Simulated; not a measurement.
**A computed series for CsSnI3: response to strain**

The reference is CsSnI$_{3}$ in the cubic perovskite structure (space group Pm-3m, No. 221; a = 6.271 Å). Axes: x, y, z lie along the cube axes.

Strains are applied to the cell, with the other cell strains held at zero, and any free atomic positions relax. The base cell keeps a residual pressure of 0.11 GPa: it is slightly smaller than the cell at zero pressure, so the first small stretch costs almost no energy.

Computed with PBE, scalar-relativistic without spin-orbit coupling.

Notes on the quantities. energy relative to the base: free energy F; pressure: mean of the normal stresses, compression positive.

```csv
case,volume per atom,energy relative to the base,pressure
base,49.33 Å³,0 meV/atom,0.11 GPa
uniaxial strain ε_zz = +0.60 %,49.63 Å³,0.0 meV/atom,?
uniaxial strain ε_zz = +1.20 %,49.92 Å³,?,-0.07 GPa
uniaxial strain ε_zz = +1.80 %,50.22 Å³,+1.1 meV/atom,-0.15 GPa
uniaxial strain ε_zz = +2.40 %,50.51 Å³,+2.2 meV/atom,?
uniaxial strain ε_zz = +3.00 %,50.81 Å³,+3.6 meV/atom,?
```

### Question
Complete the table.

### Answer

- uniaxial strain ε_zz = +0.60 %, pressure: 0.02 GPa
- uniaxial strain ε_zz = +1.20 %, energy relative to the base: +0.4 meV/atom
- uniaxial strain ε_zz = +2.40 %, pressure: -0.23 GPa
- uniaxial strain ε_zz = +3.00 %, pressure: -0.30 GPa

Whether these cells are dynamically stable was not tested. Many cubic perovskites are stable only at high temperature; tilts and polar distortions were not tested.
